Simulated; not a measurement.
## What biaxial strain +4.18 %, plane normal [001] does to InSb

Base system: InSb in a hypothetical rock salt structure, relaxed at zero pressure (space group Fm-3m, No. 225; a = 6.088 Å). Axes: x, y, z lie along the cube axes.

It is then changed as follows: tensile biaxial strain of 4.18 % in the plane normal to [001], as in epitaxy on a mismatched substrate; the out-of-plane cell vector and the atoms relax.

All numbers come from r2SCAN/PAW, no spin-orbit coupling. Γ-centred 13×13×13 mesh, Fermi–Dirac width 0.05 eV.

| quantity | base | changed | shift |
|---|---|---|---|
| space group | Fm-3m (No. 225) | I4/mmm (No. 139) | – |
| shortest interatomic distance | 3.044 Å | 2.998 Å | -0.046 Å |
| energy relative to the base (free energy F) | 0 meV/atom | +34 meV/atom | +34 meV/atom |
| pressure | 0.0 GPa | -2.7 GPa | -2.7 GPa |
| band gap | zero | zero | – |
| out-of-plane strain (rough) | – | -1.51 % | – |

Final structure (turned so that z lies along the plane normal):

```
InSb
1.0
    4.48481     0.00000     0.00000
    0.00000     4.48481     0.00000
    2.24241    -2.24241     2.99802
Sb In
1 1
Direct
  0.00000   0.00000   0.00000
  0.50000   0.50000   0.00000
```

Values marked rough: for a metal this mesh leaves anisotropic stresses uncertain by several tenths of a GPa. No symmetry-breaking start was tried, so stability is untested. Real InSb at ambient pressure is a zinc blende semiconductor, so the zero gap and the strain response here belong to the rock salt structure only.
